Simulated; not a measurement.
A run: ZnS with a change (tensor shear ε_xz = +0.33 %); plane-wave PAW DFT at the PBE level (420 eV), no spin-orbit coupling.

Input:

Input:
```yaml
crystal:
  lattice:
    - [3.8452818364, 0, 0.0126894301]
    - [-1.9226409182, 3.3301117551, -0.006344715]
    - [0.020807181, 0, 6.3052063663]
  atoms:
    - { symbol: Zn, position: [0.3333333333, 0.6666666667, 0.0002267878] }
    - { symbol: Zn, position: [0.6666666667, 0.3333333333, 0.5002267878] }
    - { symbol: S, position: [0.3333333333, 0.6666666667, 0.3747732122] }
    - { symbol: S, position: [0.6666666667, 0.3333333333, 0.8747732122] }
basis: { ecutwfc: 420, ecutrho_ratio: 4, xc_grid: 2, fft_grid_basis: typed }
kpoints: { mp_grid: { grid: [10, 10, 5] } }
hamiltonian:
  xc: pbe
  dispersion: none
  pseudopotentials: { kind: paw }
scf: { occupations: { method: fermi_dirac, width: 0.05 }, convergence: { dr2_threshold: 0.0000000004 } }
relax: { f_tol: 0.005, max_steps: 50 }
output: { forces: true, stress: true }
checkpoint: { write: state.ck, write_every: 1000 }
```

Output (explanatory and most iteration lines left out):

```
Relaxation: its limit of steps is 50 (relax.max_steps)
Pseudopotential: Zn, paw, valence charge 12
Pseudopotential: S, paw, valence charge 6
Crystal: 4 atoms, lattice volume = 80.739 Å³
Basis set: ecut = 420 eV, 1579 PW (Γ), exchange–correlation on 54×54×90 points (8 copies of the dense FFT grid, shifted against one another)
Bands: 22, of which v1, the nominal top of the filled ones, is band 18 counted from 1 (17 counted from 0)
Symmetry: 2 space group operations
Space group: Cc (ITA 9), of the structure as read, at distance tolerance 4.3e-5 Å
k-points: 141 of 500 (time reversal used)
Functional: x = pbe(κ = 0.804, μ = 0.2195149727645171), c = pbe(β = 0.06672455060314922)
SCF iter   1: F=—  HF=-8445.456618 eV  |F-HF|=—  |Δ(HF+E_count)|=         —  Δρ=5.16e-4  dr2=2.48e-4  ethr=1.77e-3  ⟨swp⟩=5.6  Hψ=14454  notcnv=0
SCF iter   2: F=—  HF=-8445.457049 eV  |F-HF|=—  |Δ(HF+E_count)|=   4.31e-4  Δρ=4.19e-4  dr2=1.24e-4  ethr=6.88e-7  ⟨swp⟩=2.8  Hψ=7367  notcnv=0
SCF 1 converged in 8 iterations: F = -8445.457066 eV  dr2 = 3.84e-10
relax step   1: F+E_penalty+E_count = -8445.45706614 eV  Δ(F+E_penalty+E_count) = +0.000e0 eV  max|allowed force component| = 2.046e-2 eV/Å  Δτ_max = 0.0000 Å  (8 SCF iters, accepted)
Crystal: 4 atoms, lattice volume = 80.739 Å³
SCF iter   1: F=—  HF=-8445.457172 eV  |F-HF|=—  |Δ(HF+E_count)|=         —  Δρ=6.07e-5  dr2=1.67e-6  ethr=4.42e-9  ⟨swp⟩=2.9  Hψ=12159  notcnv=0
SCF iter   2: F=—  HF=-8445.457107 eV  |F-HF|=—  |Δ(HF+E_count)|=   6.49e-5  Δρ=3.06e-5  dr2=4.53e-7  ethr=4.42e-9  ⟨swp⟩=2.0  Hψ=5076  notcnv=0
SCF 2 converged in 6 iterations: F = -8445.457107 eV  dr2 = 1.17e-10
relax step   2: F+E_penalty+E_count = -8445.45710737 eV  Δ(F+E_penalty+E_count) = -4.123e-5 eV  max|allowed force component| = 1.391e-2 eV/Å  Δτ_max = 0.0006 Å  (6 SCF iters, accepted)
Crystal: 4 atoms, lattice volume = 80.739 Å³
SCF iter   1: F=—  HF=-8445.457209 eV  |F-HF|=—  |Δ(HF+E_count)|=         —  Δρ=1.29e-4  dr2=7.46e-6  ethr=2.09e-7  ⟨swp⟩=2.2  Hψ=8511  notcnv=0
SCF iter   2: F=—  HF=-8445.457143 eV  |F-HF|=—  |Δ(HF+E_count)|=   6.62e-5  Δρ=6.52e-5  dr2=2.07e-6  ethr=2.07e-8  ⟨swp⟩=2.0  Hψ=6023  notcnv=0
SCF 3 converged in 7 iterations: F = -8445.457143 eV  dr2 = 3.09e-11
relax step   3: F+E_penalty+E_count = -8445.45714284 eV  Δ(F+E_penalty+E_count) = -3.547e-5 eV  max|allowed force component| = 1.114e-4 eV/Å  Δτ_max = 0.0013 Å  (7 SCF iters, accepted)
SCF converged after 7 iterations
Free energy (F): -8445.457143 eV
Internal energy: -8445.457143 eV  (E = F + TS)
E sigma→0 (E₀):  -8445.457143 eV
Fermi energy:    6.588385 eV
--- Forces (eV/Å), atoms counted from 1 ---
  atom   1  Zn     0.00000054     0.00010199     0.00004980
  atom   2  Zn     0.00000054    -0.00010199     0.00004980
  atom   3  S      0.00000020     0.00011143    -0.00005041
  atom   4  S      0.00000020    -0.00011143    -0.00005041
--- Stress (GPa, compression-positive) ---
       -0.006181       0.000000      -0.182809
        0.000000      -0.004970      -0.000000
       -0.182809      -0.000000       0.005614
  P = ⅓ Tr σ = -0.0018 GPa (-0.018 kbar)
--- Relaxed structure (3 steps of the walk, 3 accepted, 0 SCFs on fresh bases) ---
  atoms:
    - { symbol: Zn, position: [0.3328388783654514, 0.6666524914076299, 0.00023096167789009398] }
    - { symbol: Zn, position: [0.6661863869578217, 0.3333475085923702, 0.5002309616778903] }
    - { symbol: S, position: [0.33382790004390156, 0.6666810654110761, 0.37476903832210995] }
    - { symbol: S, position: [0.6671468346328256, 0.3333189345889242, 0.87476903832211] }
```

The cells carry an imposed strain or load. Stability against distortions was not tested. The cell was made from ZnS in the wurtzite structure (space group P6_3mc, No. 186) by this change: tensor shear ε_xz = +0.33 %.
